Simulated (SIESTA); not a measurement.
**Refining one setting for H4BrN (P4/nmm, 12 atoms in the cell)**

```xyz
12
Lattice="5.9682 0.0000 0.0000 0.0000 5.9682 0.0000 0.0000 0.0000 4.2369" Properties=species:S:1:pos:R:3 pbc="T T T"
N      0.0000     0.0000     0.0000
N      2.9841     2.9841     0.0000
Br     0.0000     2.9841     1.9914
Br     2.9841     0.0000     2.2456
H      0.0000     0.8773     0.6228
H      2.1068     2.9841     0.6228
H      0.0000     5.0908     0.6228
H      3.8614     2.9841     0.6228
H      2.9841     2.1068     3.6141
H      5.0908     0.0000     3.6141
H      2.9841     3.8614     3.6141
H      0.8773     0.0000     3.6141
```

Method of the run: GGA PBEsol, numerical atomic orbitals DZP, PseudoDojo PBEsol standard norm-conserving potentials (rewritten from UPF to PSML) (SIESTA 5.4.2).

The starting cell comes from a database of published, mostly measured structures (it also holds non-ambient and calculated ones), without a prior relaxation at this level. Its lattice was rescaled by a random factor within 2.5 % of one. Values carry the incompleteness of an atom-centred basis. In the base run, with a pressure of about -5 GPa the cell is away from its equilibrium volume at this level.

Held fixed: XC.functional = GGA; XC.authors = PBEsol; potentials = PseudoDojo PBEsol standard; PAO.BasisSize = DZP; PAO.EnergyShift = 0.005 Ry; MeshCutoff = 350 Ry; OccupationFunction = FD; ElectronicTemperature = 50 meV; MaxSCFIterations = 150; SCF.Mixer.Method = Pulay; SCF.Mixer.Weight = 0.25; SCF.Mixer.History = 6; SCF.DM.Tolerance = 1.0E-05.

ΔF is the free energy per atom less that of the last row (14 14 19).

The series runs over kgrid.MonkhorstPack = 1 1 1; 1 1 2; 2 2 2; 2 2 3; 3 3 4; 3 3 5; 4 4 5; 5 5 6; 6 6 8; 6 6 9; 8 8 10; 9 9 12; 11 11 15; 14 14 19.

Question: From which setting on does the pressure stay within 0.05 GPa of the last one?

Answer: From kgrid.MonkhorstPack = 2 2 3 on; the one before it is off by 0.34 GPa. The value it settles on is -4.90 GPa at this level of theory and with the other settings as held.

Question: From which setting on does the gap on the mesh stay within 0.01 eV of the last one?

Answer: From kgrid.MonkhorstPack = 2 2 3 on; the one before it is off by 0.026 eV.

| kgrid.MonkhorstPack | ΔF (meV/atom) | pressure (GPa) | largest force (eV/Å) | gap on the mesh (eV) | k-points |
|---|---|---|---|---|---|
| 1 1 1 | 276.9 | 1.05 | 0.891 | – | 1 |
| 1 1 2 | 26.5 | -4.58 | 0.446 | – | 2 |
| 2 2 2 | 9.6 | -4.56 | 0.461 | 3.777 | 8 |
| 2 2 3 | 1.15 | -4.86 | 0.421 | 3.800 | 8 |
| 3 3 4 | 0.11 | -4.89 | 0.414 | 3.803 | 20 |
| 3 3 5 | 0.04 | -4.90 | 0.414 | 3.804 | 23 |
| 4 4 5 | 0.01 | -4.90 | 0.414 | 3.804 | 44 |
| 5 5 6 | 0.00 | -4.90 | 0.414 | 3.804 | 78 |
| 6 6 8 | 0.00 | -4.90 | 0.414 | 3.804 | 168 |
| 6 6 9 | 0.00 | -4.90 | 0.414 | 3.804 | 168 |
| 8 8 10 | 0.00 | -4.90 | 0.414 | 3.804 | 360 |
| 9 9 12 | 0.00 | -4.90 | 0.414 | 3.804 | 491 |
| 11 11 15 | 0.00 | -4.90 | 0.414 | 3.804 | 908 |
| 14 14 19 | 0.00 | -4.90 | 0.414 | 3.804 | 1876 |

The gap is read on the k-point mesh of the run and can differ from the gap over the whole zone at this level.
